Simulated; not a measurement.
## Point defects in TiS2

The reference is a 12-atom supercell of TiS₂ in the CdI2 type structure (space group P-3m1, No. 164; layered, stacked along the Cartesian z axis) at its relaxed geometry.

```
TiS2
1.0
    6.72099     0.00000     0.00000
   -3.36050     5.82055     0.00000
    3.36050     5.82055     5.52286
Ti S
4 8
Direct
  0.00000   0.00000   0.00000
  0.00000   0.50000   0.00000
  0.50000   0.00000   0.00000
  0.50000   0.50000   0.00000
  0.90811   0.07478   0.25856
  0.90811   0.57478   0.25856
  0.40811   0.07478   0.25856
  0.40811   0.57478   0.25856
  0.59189   0.42522   0.74144
  0.59189   0.92522   0.74144
  0.09189   0.42522   0.74144
  0.09189   0.92522   0.74144
```

One neutral defect a cell, atoms relaxed at fixed cell.

Level of theory: plane-wave PAW DFT at the PBE-D3(BJ) level (unnamed code 420 eV), no spin-orbit coupling, earlier PAW set.

```csv
variant,largest displacement of a host atom from its site in the perfect cell,pressure
perfect supercell,–,0.0 GPa
Ti vacancy,0.08 Å,(withheld)
"Ti on a S site (antisite), symmetric start",0.08 Å,-2.5 GPa
Se on a S site,(withheld),0.9 GPa
"O on a S site, symmetric start",0.11 Å,-1.8 GPa
H interstitial (started 2.35 Å from the nearest host atom),0.08 Å,(withheld)
```

Q: Complete the table.

A: 
- Ti vacancy, pressure: -1.3 GPa
- Se on a S site, largest displacement of a host atom from its site in the perfect cell: 0.03 Å
- H interstitial (started 2.35 Å from the nearest host atom), pressure: 1.1 GPa

The cell is small, so the values are those of an ordered compound at a high defect concentration; dilute-limit values will differ. Defects with a symmetric start kept the site's symmetry and may sit on a saddle; the others started slightly shaken. The final runs are not spin-polarised.
